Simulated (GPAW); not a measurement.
Input and output of a self-consistent single point for GaAgSe₂ (I-42d, 8 atoms in the cell) (GPAW).

Method of the run: PBE, GPAW PAW datasets PBE (gpaw-data 1.0.1) (plane waves; GPAW).

```
CELL_PARAMETERS angstrom
     -2.93071     2.93071     5.43454
      2.93071    -2.93071     5.43454
      2.93071     2.93071    -5.43454
ATOMIC_POSITIONS crystal
  Ga 0.25000 0.75000 0.50000
  Ga 0.50000 0.50000 0.00000
  Ag 0.00000 0.00000 0.00000
  Ag 0.75000 0.25000 0.50000
  Se 0.59336 0.62500 0.46836
  Se 0.37500 0.84336 0.96836
  Se 0.15664 0.12500 0.53164
  Se 0.87500 0.40664 0.03164
```

Reference input (self-consistent single point, DFT PBE, plane waves, GPAW PAW datasets PBE (gpaw-data 1.0.1)): mode = pw; ecut = 550 eV; xc = PBE; kpts = 3 3 3; mesh shift (steps) = 0 0 0; occupations.name = fermi-dirac; occupations.width = 0.02 eV; nbands = -8; convergence.bands = -6; symmetry.symmorphic = false; symmetry.tolerance = 0.0005; maxiter = 150. This run's input differs from it in these lines:

```diff
@@ -20,3 +20,3 @@
             xc='PBE',
-            kpts=(3, 3, 3),
+            kpts={'size': (6, 6, 6), 'gamma': True},
             occupations={'name': 'fermi-dirac', 'width': 0.02},
```

Output (repeated stretches shortened):

```
     iter     time        total  log10-change:
                         energy   eigst   dens
iter:   1 --:--:--   -29.428621   -0.17
iter:   2 --:--:--   -29.289566   -1.50  -1.26
iter:   3 --:--:--   -28.810466   -1.23  -1.28
iter:   4 --:--:--   -28.876012   -2.20  -1.61
iter:   5 --:--:--   -29.151764   -1.26  -1.70
iter:   6 --:--:--   -28.735888   -1.83  -1.97
iter:   7 --:--:--   -28.723453   -2.88  -2.17
iter:   8 --:--:--   -28.724943c  -4.07  -2.81
iter:   9 --:--:--   -28.723561c  -3.88  -2.89
iter:  10 --:--:--   -28.723174c  -5.06  -2.92
iter:  11 --:--:--   -28.723140c  -5.00  -3.22
iter:  12 --:--:--   -28.723141c  -6.14  -3.40
iter:  13 --:--:--   -28.723119c  -4.91  -3.48
iter:  14 --:--:--   -28.723078c  -6.28  -3.72
iter:  15 --:--:--   -28.723074c  -6.58  -4.03c
iter:  16 --:--:--   -28.723077c  -7.13  -4.07c
iter:  17 --:--:--   -28.723076c  -7.72c -4.22c
Converged after 17 iterations.

Dipole moment: (-2.005342, 2.005342, -0.000000) |e|*Ang

Energy contributions relative to reference atoms: (reference = -659379.124288)

Kinetic:        +91.664966
Potential:      -83.482738
External:        +0.000000
XC:             -37.100218
Entropy (-ST):   -0.000000
Local:           +0.194915
SIC:             +0.000000
--------------------------
Free energy:    -28.723076
Extrapolated:   -28.723076

Showing only first 2 kpts
 Kpt  Band  Eigenvalues  Occupancy
  0    30      4.74145    2.00000
  0    31      4.98947    2.00000
  0    32      5.57898    0.00000
  0    33      7.35568    0.00000

  1    30      4.61441    2.00000
  1    31      4.64897    2.00000
  1    32      6.65801    0.00000
  1    33      7.72912    0.00000

Fermi level: 5.28459

Gap: 0.590 eV
Transition (v -> c):
   [... lines left out ...]
  2 Ag    0.00000    0.00000    0.00000
  3 Ag    0.00000    0.00000    0.00000
  4 Se   -0.00000    0.48903   -0.00000
  5 Se    0.48903    0.00000   -0.00000
  6 Se    0.00000   -0.48903   -0.00000
  7 Se   -0.48903    0.00000    0.00000

Stress tensor:
    -0.045628    -0.000000     0.000000
    -0.000000    -0.045628    -0.000000
     0.000000    -0.000000    -0.042901
Stress (GPa, Voigt): [-7.3104 -7.3104 -6.8735 -0.      0.     -0.    ]
```

The run converged in 17 iterations. GPAW prints stress with tension positive. Against the reference run the free energy goes down by 3.5 meV/atom, the pressure moves little (7.14 to 7.16 GPa), the largest force goes from 0.468 to 0.489 eV/Å and the gap on the mesh moves little (0.587 to 0.590 eV).

The starting cell comes from a database of computed structures (which also holds hypothetical and non-ambient phases and stackings), without a prior relaxation at this level. Its lattice was rescaled by a random factor within 2.5 % of one. With a pressure of about 7 GPa the cell is away from its equilibrium volume at this level.

Cost on one core of a shared machine: roughly 80 s.
